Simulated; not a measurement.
Consider a 32-atom cell of Zn(S,Se) started in the zinc blende structure, site fractions S 0.125, Se 0.875, short-range order -0.05 among the nearest mixed sites (0 is random, a negative value favours unlike neighbours), space group Fmm2 at the end, an ordered arrangement that its symmetry holds. Its start:

```xyz
32
Lattice="-5.7080 5.7080 5.7079 5.7080 -5.7080 5.7079 5.7079 5.7079 -5.7079" Properties=species:S:1:pos:R:3 pbc="T T T"
Zn     5.7151     2.8540    -2.8600
Zn     5.7079    -0.0001    -0.0009
Zn     5.7762    -2.7923     2.9100
Zn     2.7921     5.6396    -2.7978
Zn     0.0000     0.0000     0.0124
Zn     2.7851     2.9227    -0.0620
Zn     2.9157     0.0682     2.9100
Zn     5.6396     2.7921     2.9100
Zn     2.8471    -2.8609     5.7201
Zn    -0.0001     5.7079    -0.1238
Zn    -0.0073     2.8539     2.8479
Zn     2.8540     5.7151     2.8479
Zn     0.0000     0.0000     5.7203
Zn     2.9227     2.7851     5.6459
Zn    -2.8541     5.7007     2.8479
Zn    -2.8471     2.8609     5.7201
Se     1.4458    -1.4076     4.2759
Se     7.1207     1.4127     1.4653
S      1.4103     4.2976    -1.4232
Se    -1.4458     1.4076     4.2759
Se     1.4517     1.4400     1.4275
Se     4.2678     4.2561     1.4275
S      4.2976     1.4103     4.2846
Se    -4.3004     4.2622     4.2759
Se    -1.4024     4.3056     1.3884
Se     1.4022     7.1102     1.3884
Se     1.4457     4.2621     4.2859
Se     4.3004    -4.2622     4.2759
Se     1.4400     1.4517     7.1353
Se     4.2561     4.2678    -4.2804
Se     4.2621     1.4457    -1.4220
Se     4.2951    -1.4129     1.4653
```

The mixing enthalpy is taken against the end members in the zinc blende type, relaxed in the same cell and mesh.

Calculation: PBE (plane waves to 420 eV, PAW). Spin–orbit coupling is left out; PBE gaps are too small against experiment. Its k-point mesh 3×3×3, Fermi–Dirac width 0.01 eV.

```json
[
 {"end member": "ZnS", "weight": "0.125", "volume per atom (Å³)": "20.19", "PBE gap (eV)": "2.01"},
 {"end member": "ZnSe", "weight": "0.875", "volume per atom (Å³)": "23.56", "PBE gap (eV)": "1.15"}
]
```

Question: Predict the alloy's volume, bond lengths, mixing enthalpy and gap.

Answer: The volume per atom comes out as 23.10 Å³, the Se–Zn bonds (within 1.22 times the sum of covalent radii) comes out as 2.479 Å on average, from 2.468 to 2.490 (56) and the S–Zn bonds (within 1.22 times the sum of covalent radii) is 2.381 Å on average, from 2.376 to 2.389 (8). The mixing enthalpy per site of the mixed sublattice comes out as 6 meV and the departure of the mean lattice parameter from Vegard's line is under 0.15 %, inside the noise of the relaxations. The PBE gap over the mesh and listed points off it is 1.23 eV.
